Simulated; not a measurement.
MgCO3 (R-3c, No. 167) was calculated with r²SCAN (plane waves, PAW).

Numerical settings: plane-wave cutoff 600 eV, 10×10×10 k mesh, finite displacements, scalar-relativistic PAW data made under PBE.

Cell (relaxed at this level):

```
MgCO3
1.0
    2.31810     1.33835     4.98293
   -2.31810     1.33835     4.98293
    0.00000    -2.67671     4.98293
Mg C O
2 2 6
Cartesian
  0.00000   0.00000   0.00000
  0.00000   0.00000   7.47439
  0.00000   0.00000  11.21158
  0.00000   0.00000   3.73719
  1.67591  -0.22606   6.22866
  0.64218  -1.56441   8.72012
 -1.03373  -1.33835   6.22866
 -1.67591   0.22606   8.72012
 -0.64218   1.56441   6.22866
  1.03373   1.33835   8.72012
```

### Question
Estimate the high-frequency dielectric constant (mean over three axes) and static dielectric constant (mean over three axes) that the calculation returns.

### Answer

high-frequency dielectric constant (mean over three axes): 2.66
static dielectric constant (mean over three axes): 6.53
